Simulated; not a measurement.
Base system: SrTiO$_{3}$ in the cubic perovskite structure (space group Pm-3m, No. 221; a = 3.936 Å). Axes: x, y, z lie along the cube axes.

Calculations: unnamed code, PBE, PAW, cutoff 420 eV, without spin-orbit coupling.

Base values:

| Quantity | Result |
|---|---|
| Pressure | 0.1 kbar |
| Smallest direct gap | 2.20 eV |
| Band gap | 1.84 eV |

Modification: a pure shear with ε_xy = ε_yx = 0.0200, atoms relaxed at fixed cell.

Q: What happens to the pressure, smallest direct gap, energy relative to the base and band gap?

A: The pressure (mean of the normal stresses, compression positive) rises by 1.2 kbar to 1.3 kbar; the smallest direct gap decreases by 0.19 eV (2.20 eV → 2.01 eV); the energy increases by 6.7 meV/atom; the band gap falls by 0.095 eV to 1.75 eV.

The cells carry an imposed strain or load. No phonon test of stability was made. All final runs are without spin polarisation. Many cubic perovskites are stable only at high temperature; tilts and polar distortions were not tested.
